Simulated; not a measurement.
# A computed series for WC: response to strain

Consider WC (space group P-6m2, No. 187; a = 2.8843 Å, c = 2.8115 Å; relaxed with 0.1 eV smearing).

Strains are applied to the cell and any free atomic positions relax.

Computed with LDA, PAW, 420 eV (no spin-orbit coupling).

Candidates:
(a) isotropic strain −2.50 %
(b) isotropic strain −2.00 %
(c) isotropic strain −3.00 %

Notes on the quantities. energy relative to the base: free energy F.

**Question.** Order them by energy relative to the base, highest first.

**Answer.** (c) isotropic strain −3.00 % (+120 meV/atom), (a) isotropic strain −2.50 % (+82 meV/atom), (b) isotropic strain −2.00 % (+52 meV/atom)

No phonon test of stability was made. All final runs are without spin polarisation.
